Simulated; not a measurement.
Unnamed-code run on a (110) slab of Ta (cut from a parent of space group no. 229; 4 atoms in the cell): self-consistent single point

Method of the run: PBE, PAW files (plane waves; the unnamed code).

This input was run:

Unnamed-code input:
```yaml
crystal:
  lattice:
    - [2.872173, 0.000000, 0.000000]
    - [-3.829564, 2.707911, 0.000000]
    - [0.000000, 0.000000, 21.035303]
  atoms:
    - { symbol: Ta, position: [0.000000, 0.000000, 0.332774] }
    - { symbol: Ta, position: [1.000000, 0.500000, 0.444258] }
    - { symbol: Ta, position: [1.000000, 1.000000, 0.555742] }
    - { symbol: Ta, position: [1.000000, 0.500000, 0.667226] }
basis:
  ecutwfc: 420.0 eV
kpoints:
  mp_grid: { grid: [13, 13, 1] }
hamiltonian:
  xc: pbe
  pseudopotentials: { paw: { folder: ./paw }, kind: paw }
scf:
  occupations: { method: gaussian, width: 0.1 eV }
output:
  forces: true
  eigenvalues: true
  stress: true
```

Output (repeated stretches shortened):

```
WARN dft: RAYON_NUM_THREADS=1 ignored (pool sized by the plan → 1); use --threads N
Pseudopotentials: kind: paw
Pseudopotential: Ta, paw, valence charge 13
Crystal: 4 atoms, lattice volume = 163.604 Å³
Basis set: ecut = 420 eV, 3205 PW (Γ), exchange–correlation on 40×64×288 points (8 copies of the dense FFT grid, shifted against one another)
Bands: 32, of which v1, the nominal top of the filled ones, is band 26 counted from 1 (25 counted from 0)
Symmetry: 8 space group operations
Space group: Cmme (ITA 67), of the structure as read, at distance tolerance 5.5e-5 Å
k-points: 49 of 169
Initial density: superposition of atomic densities (neutral atoms: chi_scale 0, normalization atom)
Initial wavefunctions: pseudopotential atomic-orbital guess
Eigensolver: davidson
Functional: x = pbe(κ = 0.804, μ = 0.2195149727645171), c = pbe(β = 0.06672455060314922)
SCF iter   1: F=—  HF=-39733.374020 eV  |F-HF|=—  |Δ(HF+E_count)|=         —  Δρ=4.43e-2  dr2=4.33e1  ethr=3.10e-3  ⟨swp⟩=7.9  Hψ=7595  notcnv=0
all-band conjugate gradients solve this SCF's bands
preconditioner: auto → LDOS
SCF iter   2: F=—  HF=-39731.205902 eV  |F-HF|=—  |Δ(HF+E_count)|=    2.17e0  Δρ=2.65e-2  dr2=1.47e1  ethr=3.10e-3  ⟨swp⟩=4.3  Hψ=3923  notcnv=0  defer=39
SCF iter   3: F=—  HF=-39730.625926 eV  |F-HF|=—  |Δ(HF+E_count)|=   5.80e-1  Δρ=5.46e-3  dr2=3.63e-1  ethr=3.10e-3  ⟨swp⟩=3.6  Hψ=3473  notcnv=0  defer=34
SCF iter   4: F=—  HF=-39730.611352 eV  |F-HF|=—  |Δ(HF+E_count)|=   1.46e-2  Δρ=1.50e-3  dr2=9.66e-3  ethr=6.98e-4  ⟨swp⟩=2.1  Hψ=2088  notcnv=0  defer=31
SCF iter   5: F=—  HF=-39730.610419 eV  |F-HF|=—  |Δ(HF+E_count)|=   9.32e-4  Δρ=5.35e-4  dr2=3.34e-3  ethr=1.86e-5  ⟨swp⟩=2.9  Hψ=2956  notcnv=0  defer=31
SCF iter   6: F=—  HF=-39730.610388 eV  |F-HF|=—  |Δ(HF+E_count)|=   3.18e-5  Δρ=1.39e-4  dr2=1.13e-4  ethr=6.42e-6  ⟨swp⟩=1.2  Hψ=1556  notcnv=0  defer=31
SCF iter   7: F=—  HF=-39730.610389 eV  |F-HF|=—  |Δ(HF+E_count)|=   1.58e-6  Δρ=3.61e-5  dr2=3.06e-6  ethr=2.18e-7  ⟨swp⟩=2.1  Hψ=2236  notcnv=0  defer=31
SCF iter   8: F=—  HF=-39730.610369 eV  |F-HF|=—  |Δ(HF+E_count)|=   2.06e-5  Δρ=1.08e-5  dr2=4.90e-7  ethr=5.88e-9  ⟨swp⟩=3.1  Hψ=3016  notcnv=0  defer=31
SCF iter   9: F=-39730.610369 eV  HF=-39730.610369 eV  |F-HF|=4.00e-10  |Δ(HF+E_count)|=   1.57e-7  Δρ=2.28e-6  dr2=1.07e-8  ethr=1.92e-10  ⟨swp⟩=12.5  Hψ=8198  notcnv=0
SCF 1 converged in 9 iterations: F = -39730.610369 eV  dr2 = 1.07e-8
SCF converged after 9 iterations
Free energy (F): -39730.610369 eV
Harris-Foulkes:  -39730.610369 eV  (|F-HF|=4.00e-10)
Internal energy: -39730.586270 eV  (E = F + TS)
E sigma→0 (E₀):  -39730.598319 eV
Entropy (-TS):   -0.024098 eV (-6.025 meV/atom)
Fermi energy:    5.662140 eV
--- Per-component energies (eV) ---
  E_band       = -1094.341485
  E_kinetic    = 1565.494084
  E_local      = -37130.433347  (includes V_loc(G=0)·N_el)
  E_nonlocal   = -44.232231
  E_hartree    = 17927.263819
  E_xc         = -1280.224785
  E_vxc        = -928.178891  (∫ρ·V_xc dr)
  E_paw        = -33217.930142  (= ΣΔE_a)
  E_vpaw       = -411.506907  (= ΣTr[D̂ρ^β])
  E_aug_tail   = 0.000370  (compensation charges beyond the density's cutoff)
  E_ewald      = 12449.475962
  E_smearing   = -0.024098  (= −TS)
  E_closure    = -0.000000  (closes the sum)
  Σ components = -39730.610369   (vs F -39730.610369, Δ=0.00e0)
--- Forces (eV/Å), atoms counted from 1 ---
  atom   1  Ta     0.00000000    -0.00000000     0.52385947
  atom   2  Ta    -0.00000000    -0.00000000    -0.39145209
  atom   3  Ta     0.00000000     0.00000000     0.39145209
  atom   4  Ta     0.00000000     0.00000000    -0.52385947
  max |Σ_I F_I| component: 0.00e0 eV/Å
--- Stress (GPa, compression-positive) ---
       -3.883552       0.193858       0.000000
        0.193858      -3.746474      -0.000000
        0.000000      -0.000000      -2.710229
  P = ⅓ Tr σ = -3.4468 GPa (-34.468 kbar)
  The stress holds the Pulay correction. Without it, at fixed plane waves, as pw.x and ABINIT print it: P = -3.4622 GPa
--- Band table (eV; the first three rows and the last of 49) ---
  k-point 0: bands = ["-61.8660", "-61.8657", "-61.4972", "-61.4429", "-28.6711", "-28.5599", "-28.1065", "-28.0044", "-27.9948", "-27.7896", "-27.7896", "-27.6853", "-27.6550", "-27.5124", "-27.4850", "-27.4818", "-1.7685", "-0.6390", "0.6492", [...]
  k-point 1: bands = ["-61.8628", "-61.8626", "-61.4935", "-61.4406", "-28.6566", "-28.5549", "-28.1321", "-28.0321", "-27.9963", "-27.8161", "-27.8146", "-27.7296", "-27.6324", "-27.5460", "-27.5100", "-27.4963", "-1.5797", "-0.4588", "0.8382", [...]
  k-point 2: bands = ["-61.8539", "-61.8537", "-61.4828", "-61.4345", "-28.6164", "-28.5429", "-28.2110", "-28.1312", "-28.0240", "-27.8677", "-27.8569", "-27.8169", "-27.6618", "-27.6281", "-27.5512", "-27.5048", "-1.0449", "0.0343", "1.3401", [...]
  k-point 48: bands = ["-61.7722", "-61.7721", "-61.3971", "-61.3564", "-28.7516", "-28.7411", "-28.4830", "-28.4046", "-28.3996", "-28.3850", "-28.3604", "-28.3193", "-28.0790", "-27.9549", "-27.8827", "-27.6135", "1.7218", "2.2063", "2.2880", [...]
```

The run converged in 9 iterations.

The starting cell has typed, rounded lattice constants, without a prior relaxation at this level. The slab is cut from that crystal, and its faces are unrelaxed. Its lattice was rescaled by up to half a per cent. Spin-orbit coupling is off. Spin polarisation is off.
